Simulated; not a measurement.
Consider the following.

```xyz
2
Lattice="2.5045 0.0000 0.0000 1.2523 2.1690 0.0000 1.2523 -0.7230 2.0639" Properties=species:S:1:pos:R:3 pbc="T T T"
C      0.0000     0.0000     0.0004
C      2.5045     0.0000     1.5475
```

No spin polarisation.

Computed with PBE (PAW; 420 eV plane waves; without spin-orbit coupling). Settings: 16×16×16 k-points, 0.05 eV Fermi–Dirac smearing.

**Question.** What is the computed gap character?

**Answer.** Indirect, Γ → F–Γ (25 % along).

**Question.** What band gap does the calculation give?

**Answer.** 4.15 eV.

The cells carry an imposed strain or load. Stability against distortions was not tested. The cell was made from C in the diamond structure (space group Fd-3m, No. 227) by this change: biaxial strain −0.83 %, plane normal [111], relaxed out of plane.
